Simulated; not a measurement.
Model: C(100) 2x1 dimer surface, 2 rows of 3 dimers, 6 layers, bottom layer H-capped and fixed; cell 10.1 x 7.5 Å; about 4 Å thick over the host's atoms, 24 atoms held. Computed with PBE-D3(BJ) (plane waves to 420 eV, PAW). k mesh 1 x 2 x 1. Some slab states were started with spin and the others were run without it. Results hold for this slab, coverage and mesh. All energies are electronic energies at 0 K, without vibrations. Each state was relaxed from one prepared geometry.

One Ge2H6 a cell is brought to C(100)-2x1. Relaxed result near the molecule:

```
atom    x (Å)   y (Å)   z (Å)
------  -----  ------  ------
C(1)    2.579   0.628   6.272
C(15)   2.579   3.144   6.271
C(17)   3.062   4.401   5.575
C(29)   2.582   5.658   6.272
C(31)   3.061  -0.629   5.576
C(42)   6.214   8.173   6.254
C(44)   5.739   1.900   5.569
C(56)   6.107   3.148   6.406
C(57)   7.711   3.146   6.306
C(58)   5.735   4.402   5.569
C(70)   6.107   5.659   6.380
C(71)   7.711   5.657   6.307
C(72)   5.738   6.906   5.561
Ge(b0)  5.461   3.134   8.306
Ge(b1)  5.016   0.922   9.200
H(b2)   6.312   0.151   9.494
H(b3)   4.231   1.109  10.517
H(b4)   4.130   0.100   8.245
H(b5)   4.168   3.979   8.373
H(b6)   5.694   5.681   7.394
H(b7)   6.531   3.845   9.159
```

What is the energy change on arrival against the free Ge2H6 and the slab before, and how much of it is dispersion?

-3.37 eV (negative: bound); the D3 term gives -0.67 eV of it. Bonds to the surface: C(56)-Ge(b0) 2.01 Å, C(70)-H(b6) 1.09 Å. A bond of the molecule or of the site has already stretched, broken or formed on arrival.
